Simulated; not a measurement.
Start from Bi$_{2}$Se$_{3}$ in the Bi2Te3 type structure (space group R-3m, No. 166; a = 4.145 Å, c = 29.266 Å (hexagonal axes)).

The other end (x = 1) is Bi$_{2}$Te$_{3}$ (space group R-3m, No. 166): 35.00 Å³/atom, gap 0.68 eV.

Computed with r2SCAN+rVV10/PAW, scalar-relativistic without spin-orbit coupling.

Te replaces a fraction x of Se; each row is one arrangement (x, atoms in the cell, starting space group or random), fully relaxed.

One change was made to it. Results:

The valence-band top at Γ (three highest levels, from the VBM; in the 10-atom cell these can include levels folded onto Γ from the zone edge) changes from 0.00, -1.23, -1.23 eV to 0.00, -0.73, -0.90 eV; the band gap decreases by 0.113 eV to 0.48 eV; the gap character (in this cell's own zone, which can be folded) is still direct at Γ; the volume per atom goes up by 3.04 Å³ to 32.06 Å³.

### Question
Which change produced these results?
(A) x(Te) = 0.333, 10 atoms, C2/m
(B) x(Te) = 0.5, 10 atoms, Cm

### Answer
B, x(Te) = 0.5, 10 atoms, Cm: the volume per atom lies about halfway between those of the two ends. The gap also depends on the arrangement. For comparison, the band gap in the other runs: x(Te) = 0.333, 10 atoms, C2/m gives 0.56 eV; x(Te) = 0.5, 10 atoms, Pm gives 0.55 eV.

Each cell is one ordered arrangement of few atoms, which overstates ordering effects compared with a random alloy. Spin-orbit coupling, missing from these runs, inverts the band edges at Γ in Bi$_{2}$Se$_{3}$ and Bi$_{2}$Te$_{3}$, so these gaps shouldn't be compared with measured ones. Stability against distortions was not tested. Labels are those of the standard path for the cell's own space group.
